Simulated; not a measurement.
```yaml
crystal:
  lattice:
    - [3.94120, 0.00000, 0.00000]
    - [0.00000, 3.94120, 0.00000]
    - [0.00000, 0.00000, 54.69219]
  atoms:
    - { symbol: Mg, position: [0.00000, 0.00000, 0.00019] }
    - { symbol: Se, position: [0.50000, 0.50000, 0.00088] }
    - { symbol: Mg, position: [0.50000, 0.50000, 0.05087] }
    - { symbol: Se, position: [0.00000, 0.00000, 0.05057] }
    - { symbol: Mg, position: [0.00000, 0.00000, 0.10059] }
    - { symbol: Se, position: [0.50000, 0.50000, 0.10072] }
    - { symbol: Mg, position: [0.50000, 0.50000, 0.15071] }
    - { symbol: Se, position: [0.00000, 0.00000, 0.15064] }
    - { symbol: Mg, position: [0.00000, 0.00000, 0.20061] }
    - { symbol: Se, position: [0.50000, 0.50000, 0.20068] }
    - { symbol: Mg, position: [0.50000, 0.50000, 0.25072] }
    - { symbol: Se, position: [0.00000, 0.00000, 0.25060] }
    - { symbol: Mg, position: [0.00000, 0.00000, 0.30045] }
    - { symbol: Se, position: [0.50000, 0.50000, 0.30075] }
    - { symbol: Mg, position: [0.50000, 0.50000, 0.35113] }
    - { symbol: Se, position: [0.00000, 0.00000, 0.35044] }
    - { symbol: Sc, position: [0.00000, 0.00000, 0.40176] }
    - { symbol: As, position: [0.50000, 0.50000, 0.40111] }
    - { symbol: Sc, position: [0.50000, 0.50000, 0.45119] }
    - { symbol: As, position: [0.00000, 0.00000, 0.45134] }
    - { symbol: Sc, position: [0.00000, 0.00000, 0.50124] }
    - { symbol: As, position: [0.50000, 0.50000, 0.50109] }
    - { symbol: Sc, position: [0.50000, 0.50000, 0.55102] }
    - { symbol: As, position: [0.00000, 0.00000, 0.55104] }
    - { symbol: Sc, position: [0.00000, 0.00000, 0.60090] }
    - { symbol: As, position: [0.50000, 0.50000, 0.60088] }
    - { symbol: Sc, position: [0.50000, 0.50000, 0.65072] }
    - { symbol: As, position: [0.00000, 0.00000, 0.65075] }
    - { symbol: Sc, position: [0.00000, 0.00000, 0.70059] }
    - { symbol: As, position: [0.50000, 0.50000, 0.70057] }
    - { symbol: Sc, position: [0.50000, 0.50000, 0.75042] }
    - { symbol: As, position: [0.00000, 0.00000, 0.75044] }
    - { symbol: Sc, position: [0.00000, 0.00000, 0.80030] }
    - { symbol: As, position: [0.50000, 0.50000, 0.80027] }
    - { symbol: Sc, position: [0.50000, 0.50000, 0.85007] }
    - { symbol: As, position: [0.00000, 0.00000, 0.85023] }
    - { symbol: Sc, position: [0.00000, 0.00000, 0.90013] }
    - { symbol: As, position: [0.50000, 0.50000, 0.89998] }
    - { symbol: Sc, position: [0.50000, 0.50000, 0.94956] }
    - { symbol: As, position: [0.00000, 0.00000, 0.95020] }
```

These are PBE (plane waves to 420 eV, PAW) values and carry that method's errors. Spin–orbit coupling is left out. Its k-point mesh 9×9×1, Fermi–Dirac width 0.05 eV.

Task: This cell holds two materials in layers. Name them, and give its gap.

Result: A (001) superlattice of 8 layers of MgSe and 12 of ScAs (both in the rock salt type), in-plane lattice that of BaO; the cell holds Mg8Se8Sc12As12.
The strain of bulk MgSe held on this lattice, in plane and along the normal is +1.20 %, then -0.70 %. The strain of bulk ScAs held on this lattice, in plane and along the normal is +1.64 %, then -0.57 % and the PBE gap of the superlattice by band count comes out as none or nearly none, so that it is metallic at this level.
